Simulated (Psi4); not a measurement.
Psi4 1.11, B3LYP/def2-svp, scf_type pk: O=C1C=C[SiH2][SiH2]C=C1, 16 atoms. The geometry is a generated start, not checked to be a minimum at this level.

```
Item                                              Value
-----------------------  ------------------------------
task                                             energy
method                                            b3lyp
basis                                          def2-svp
memory                                             7 GB
e_convergence                                     1e-08
d_convergence                                     1e-07
guess                    auto, which took SAD (default)
diis_max_vecs                              10 (default)
scf_initial_accelerator                 adiis (default)
dft_radial_points                          75 (default)
dft_spherical_points                      302 (default)
basis functions                                     160
grid points                                      338186
```

```xyz
16

O      3.0105    -0.9057    -0.4134
C      1.8381    -0.5530    -0.2524
C      0.8192    -1.6370    -0.1432
C     -0.4580    -1.7340     0.2516
Si    -1.6332    -0.4846     0.8530
Si    -1.2595     1.3548    -0.4558
C      0.5105     1.7182    -0.2588
C      1.5809     0.9149    -0.1863
H      1.2865    -2.5823    -0.4337
H     -0.9097    -2.7226     0.2247
H     -1.3730    -0.2017     2.2889
H     -3.0219    -0.9949     0.7097
H     -2.0622     2.5244    -0.0115
H     -1.5596     1.0839    -1.8862
H      0.6906     2.7885    -0.1945
H      2.5408     1.4309    -0.0918
```

The reference run uses exact four-centre integrals (scf_type = pk). Single runs; times are not shown.

Measured:

| setting | energy against the reference |
|---|---|
| scf_type = cd, cholesky_tolerance = 1e-06 | −0.0050 meV/atom |
| scf_type = cd, cholesky_tolerance = 1e-05 | −0.13 meV/atom |
| scf_type = cd, cholesky_tolerance = 0.001 | −6.6 meV/atom |
| scf_type = cd, cholesky_tolerance = 0.01 | +7.4 meV/atom |

Task: How far does the result lie from the reference with scf_type = cd, cholesky_tolerance = 0.0001 (default)?

Result: energy against the reference: −1.8 meV/atom. Total energies are compared; such shifts often cancel in part in energy differences.
